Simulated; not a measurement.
The parent structure is Se (space group P3_121, No. 152; a = 4.5345 Å, c = 5.0415 Å; made of chains).

(Cell as relaxed with PBE.)

Levels (PAW): PBE (420 eV, without spin-orbit coupling); PBEsol (420 eV, scalar-relativistic without spin-orbit coupling).

Each level relaxes its own structure.

```tsv
quantity	PBE	PBEsol
volume per atom	29.92 Å³	24.12 Å³
lattice parameter a	4.535 Å	4.039 Å
lattice parameter c	5.041 Å	5.121 Å
band gap	1.04 eV	0.39 eV
gap character	indirect, L → H	indirect, L–H (83 % along) → H
electron mass	0.16 mₑ along c, 0.37 mₑ across	0.087 mₑ
```

PBE's volume per atom lies 5.805 Å³ above PBEsol's (24.1 %); PBE's lattice parameter a lies 0.4951 Å above PBEsol's (12.3 %); PBE's lattice parameter c lies 0.0792 Å below PBEsol's (1.5 %); PBE's band gap lies 0.65 eV above PBEsol's; they disagree on the gap character. The two levels end in clearly different cell shapes (a soft spacing or a collapse), which may drive these differences. Neither level is exact; PBEsol is the comparison here, not a measurement.

Effective masses come from finite differences of ±0.01 Å⁻¹. Stability against distortions was not tested. No dispersion term is included, though the crystal is made of chains, so the spacing between them depends strongly on the functional: PBE sets the chains too far apart, PBEsol too close together.
